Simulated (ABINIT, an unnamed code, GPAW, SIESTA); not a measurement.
# One structure in several programs: SrGe2Ru2 (I4/mmm, 5 atoms in the cell)

Self-consistent single point.

```xyz
5
Lattice="-2.1524 2.1524 5.1470 2.1524 -2.1524 5.1470 2.1524 2.1524 -5.1470" Properties=species:S:1:pos:R:3 pbc="T T T"
Sr     0.0000     0.0000     0.0000
Ge     0.0000     0.0000     6.6106
Ge     0.0000     0.0000     3.6834
Ru     0.0000     2.1524     2.5735
Ru     2.1524     0.0000     2.5735
```

Shared settings, as the unnamed code writes them: kpoints.mp_grid.grid = 3 3 3; scf.occupations.method = gaussian; scf.occupations.width = 0.0037 Ry. Potentials and cutoffs stand in the table.

| code | model | pressure (GPa) | largest force (eV/Å) | cutoff |
|---|---|---|---|---|
| unnamed code | LDA (PW92), PAW files made with PBE | -4.32 | 0.001 | default |
| GPAW | LDA (Perdew-Wang 92), GPAW PAW datasets LDA (gpaw-data 1.0.1) | -4.25 | 0.027 | 600 eV |
| ABINIT | LDA (PW92), norm-conserving pseudopotentials (PseudoDojo nc-sr-04 LDA standard) | -4.17 | 0.017 | 44 Ha |
| SIESTA | LDA PW92, numerical atomic orbitals TZP, PseudoDojo LDA standard norm-conserving potentials (rewritten from UPF to PSML) | -0.01 | 0.274 | grid 350 Ry |

On the unnamed code's run: spin polarisation is off.

The spread over the programs that give each value: pressure within 4.31 GPa; largest force within 0.273 eV/Å.

SIESTA uses small atom-centred bases, whose incompleteness enters pressures, forces and empty levels differently from a plane-wave cutoff. The unnamed code's pressure is given at a fixed set of plane waves, as the other plane-wave codes print theirs; with its correction for the finite basis it is -4.23 GPa. In the pressure, SIESTA (by 4.24) lies more than 1 GPa from the median of the plane-wave programs. In the force vectors, SIESTA (by 0.274) lies more than 0.08 eV/Å from the median of the plane-wave programs.

On the base mesh (6 6 6) the same programs gave: the unnamed code pressure -4.27 GPa; ABINIT pressure -4.11 GPa; GPAW pressure -4.19 GPa; SIESTA pressure -0.03 GPa. The largest force on that mesh is 0.115 eV/Å in the unnamed code and 0.141 eV/Å in GPAW, so their small forces in the table come from the coarse 3 3 3 mesh and don't show a structure near equilibrium.

The starting cell comes from a database of computed structures (which also holds hypothetical and non-ambient phases and stackings), without a prior relaxation at this level. Its lattice was rescaled by a random factor within 2.5 % of one.

Left out of this page: CP2K (on another mesh); Elk (not drawn, or without a comparable value).

Keys are those of the unnamed code.
